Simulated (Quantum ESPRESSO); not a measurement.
Quantum ESPRESSO run on Re (P-3m1, 2 atoms in the cell): self-consistent single point.

Level of theory: PBE, GBRV 1.5 ultrasoft (PBE) pseudopotentials (plane waves; Quantum ESPRESSO 7.5).

```
CELL_PARAMETERS angstrom
      1.37310    -2.37828     0.00000
      1.37310     2.37828     0.00000
      0.00000     0.00000     4.43770
ATOMIC_POSITIONS crystal
  Re 0.33333 0.66667 0.26127
  Re 0.66667 0.33333 0.75000
```

Reference input (self-consistent single point, DFT, PBE, plane waves, GBRV 1.5 ultrasoft (PBE) pseudopotentials): ecutwfc = 40 Ry; ecutrho = 320 Ry; occupations = smearing; smearing = gauss; degauss = 0.0073499 Ry; potentials = {Re: re_pbe_v1.2.uspp.F.UPF}; K_POINTS = automatic 8 8 5 0 0 0; conv_thr = 1e-10 Ry; mixing_beta = 0.4. This run's input differs from it in these lines:

```diff
@@ -19,2 +19,3 @@
     degauss = 0.0073499,
+    nbnd = 15,
 /
```

Log, with long lists cut:

```
     Self-consistent Calculation

     iteration #  1     ecut=    40.00 Ry     beta= 0.40

---- Real-time Memory Report at c_bands before calling an iterative solver
           208 MiB given to the printing process from OS
            29 MiB allocation reported by mallinfo(arena+hblkhd)
------------------

     negative rho (up, down):  2.782E-01 0.000E+00

     total energy              =    -381.27424313 Ry
     estimated scf accuracy    <       0.35923298 Ry

     iteration #  2     ecut=    40.00 Ry     beta= 0.40

---- Real-time Memory Report at c_bands before calling an iterative solver
   [... lines left out ...]
           220 MiB given to the printing process from OS
            39 MiB allocation reported by mallinfo(arena+hblkhd)
------------------

     negative rho (up, down):  2.799E-01 0.000E+00

     total energy              =    -381.28725686 Ry
     estimated scf accuracy    <          5.6E-09 Ry

     iteration # 21     ecut=    40.00 Ry     beta= 0.40

---- Real-time Memory Report at c_bands before calling an iterative solver
           220 MiB given to the printing process from OS
            39 MiB allocation reported by mallinfo(arena+hblkhd)
------------------

     negative rho (up, down):  2.799E-01 0.000E+00
     End of self-consistent calculation

     the Fermi energy is    26.8330 ev

!    total energy              =    -381.28725686 Ry
     estimated scf accuracy    <          4.1E-11 Ry
     smearing contrib. (-TS)   =      -0.00000000 Ry
     internal energy E=F+TS    =    -381.28725686 Ry

     convergence has been achieved in  21 iterations

     negative rho (up, down):  2.799E-01 0.000E+00

     Forces acting on atoms (cartesian axes, Ry/au):

     atom    1 type  1   force =     0.00000000    0.00000000   -0.01767428
     atom    2 type  1   force =     0.00000000    0.00000000    0.01767428

     Total force =     0.024995     Total SCF correction =     0.000002

     negative rho (up, down):  2.799E-01 0.000E+00
          total   stress  (Ry/bohr**3)                   (kbar)     P=      161.09
   0.00094037   0.00000000   0.00000000          138.33        0.00        0.00
   0.00000000   0.00094037   0.00000000            0.00      138.33        0.00
   0.00000000   0.00000000   0.00140451            0.00        0.00      206.61

   JOB DONE.
```

The run converged in 21 iterations. Against the reference run the free energy goes up by 165 meV/atom, the pressure goes from 11.85 to 16.11 GPa and the largest force goes from 0.382 to 0.454 eV/Å. These shifts are an artefact of too few bands: 15 bands just hold the 30 electrons, so every band is forced full at every k-point, which is wrong for a metal such as Re. The reference run, with nbnd unset, used 19 bands. Convergence of the SCF cycle doesn't reveal this. The full log also holds: “c_bands:  1 eigenvalues not converged”.

The starting cell has typed, rounded lattice constants, without a prior relaxation at this level. Its lattice was rescaled by up to half a per cent. One atom was moved a little off its site on purpose. Spin-orbit coupling is off. Spin polarisation is off. The reference run's pressure of 11.85 GPa shows that the cell is away from its equilibrium volume at this level; the rise to about 16 GPa comes from the missing bands.

Cost on one core of a shared machine: roughly 40 s.
